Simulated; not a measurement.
The reference is SiSe₂ in the 2H-MoS2 type structure (space group P6_3/mmc, No. 194; a = 3.440 Å, c = 11.032 Å; a hypothetical phase, not in the database extracts checked; layered, stacked along the Cartesian z axis).

The values are results of plane-wave PAW DFT at the PBEsol-D3(BJ) level (unnamed code 420 eV), no SOC, earlier PAW set, not measurements.

One change was made to it. Results:

```tsv
quantity	base	after
density	5.46 g/cm³	8.19 g/cm³
shortest interatomic distance	2.530 Å	2.898 Å
c/a ratio	3.207	2.895
```

Question: Name the change that was made.
A) Se → Te
B) Si → Mg
C) Si → Pb

Answer: C, Si → Pb. For comparison, the density in the other runs: Si → Mg gives 4.34 g/cm³; Se → Te gives 6.51 g/cm³.

Whether these cells are dynamically stable was not tested. As relaxed here, PbSe2, MgSe2 and SiTe2 are hypothetical phases, not in the database extracts checked. The final runs are not spin-polarised. MgSe2 changed shape or symmetry markedly on relaxing and may have left the parent's structure type.
